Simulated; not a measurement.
A stack in vacuum: 2 layers of SnSe2, started at parallel, no shift (SnSe2 octahedral (1T); facing atoms over hollows or bridges).

Methods: PBE+D3(BJ) (plane waves to 420 eV, PAW); PBE (plane waves to 420 eV, PAW); r2SCAN (plane waves to 500 eV, PAW); PBE+D3(BJ) with spin-orbit coupling (plane waves to 420 eV, PAW); HSE06 (plane waves to 420 eV, PAW). Geometries and values that name no level are of the first. Values not marked SOC have no spin–orbit coupling. Its k-point mesh 9×9×1, Fermi–Dirac width 0.01 eV. HSE06 ran on meshes of its own (9×9×1); its edges and gaps are taken over the mesh and over extra points off it, mostly where PBE has its edges. A dipole correction is on.

Problem. Predict its spacing, binding and gap.

Solution. 
* **gap between facing atomic planes**: 2.80 Å
* **step of the vacuum level across the stack (top less bottom)**: 0.00 eV
* **interaction energy of the frozen layers**: -22.1 meV/Å²
* **interaction energy without the D3 term at this geometry**: +4.1 meV/Å²
* **interaction energy at r2SCAN, without a dispersion term, at this geometry**: -0.7 meV/Å²
* **r2SCAN gap over the mesh and listed points off it**: 0.93 eV
* **spacing and interaction energy when relaxed at plain PBE (a flat surface, so the spacing is loose)**: 3.9 Å and -0.8 meV/Å²
* **PBE gap over the mesh and listed points off it**: 0.64 eV, indirect (lowest direct gap 0.92 eV)
* **valence and conduction edges under the vacuum level of the lower face**: 5.92 and 5.28 eV
* **HSE06 gap at the same geometry**: 1.26 eV
* **PBE+SOC gap at the same geometry**: 0.61 eV
